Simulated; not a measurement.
**W under a change: biaxial strain −1.25 %, plane normal [111], relaxed out of plane**

The parent structure is W in the bcc (W type) structure (space group Im-3m, No. 229; a = 3.1542 Å; relaxed with 0.1 eV smearing). Axes: x, y, z lie along the cube axes.

Modification: biaxial strain −1.25 %, plane normal [111], relaxed out of plane (Cartesian); in-plane vectors clamped, the third vector and the atoms free.

Calculations: unnamed code, PBEsol, PAW, cutoff 420 eV, no spin-orbit coupling. Settings: 29×29×29 k-points, 0.1 eV Fermi–Dirac smearing.

* **Volume per atom**: 15.48 Å³ (base 15.69 Å³)
* **Space group**: R-3m (No. 166) (base Im-3m (No. 229))
* **Shortest interatomic distance**: 5.111 bohr (base 5.162 bohr)
* **Energy relative to the base (free energy F)**: +8.6 meV/atom
* **Pressure (mean of the normal stresses, compression positive)**: 4.7 GPa (base 0.0 GPa)
* **Band gap**: zero (base zero)
* **Out-of-plane strain**: +1.14 %
* **Ratio −ε⊥/ε∥**: 0.91
* **Mean in-plane stress (compression positive)**: +7.1 GPa

Final structure (turned so that z lies along the plane normal):

```
CELL_PARAMETERS angstrom
      4.40498     0.00000     0.00000
      2.20249     3.81482     0.00000
      2.20249    -1.27161     0.92092
ATOMIC_POSITIONS crystal
  W  0.00000 0.00000 0.00000
```

Whether these cells are dynamically stable was not tested. All final runs are without spin polarisation.
